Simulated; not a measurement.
```xyz
20
Lattice="3.3904 0.0000 0.0000 -1.6952 2.9362 0.0000 0.0000 0.0000 27.9026" Properties=species:S:1:pos:R:3 pbc="T T T"
B      0.0000     0.0000    -0.0056
As     0.0000     0.0000     2.0962
B      0.0000     3.9149     2.7964
As     0.0000     3.9149     4.8749
B      0.0000     1.9574     5.5704
As     0.0000     1.9574     7.6504
B      0.0000     0.0000     8.3480
As     0.0000     0.0000    10.4477
B      0.0000     1.9574    11.1505
As     0.0000     1.9574    13.2466
B      0.0000     0.0000    13.9496
As     0.0000     0.0000    16.0460
B      0.0000     1.9574    16.7490
As     0.0000     1.9574    18.8454
B      0.0000     0.0000    19.5474
As     0.0000     0.0000    21.6457
B      0.0000     1.9574    22.3462
As     0.0000     1.9574    24.4250
B      0.0000     3.9149    25.1205
As     0.0000     3.9149    27.2006
```

All values below come from PBE (plane waves to 420 eV, PAW). No spin–orbit coupling; PBE gaps are too small against experiment. Its k-point mesh 9×9×2, Fermi–Dirac width 0.01 eV.

Which polytype is this, and how does it compare with the cubic form?

BAs 10H (hcchhhhhcc), stacking ACBABABABC, hexagonality 60 %, space group P3m1 (a stacking that need not occur in nature); +4.5 meV/atom against 3C, layer spacing over a = 0.8230 (ideal 0.8165).
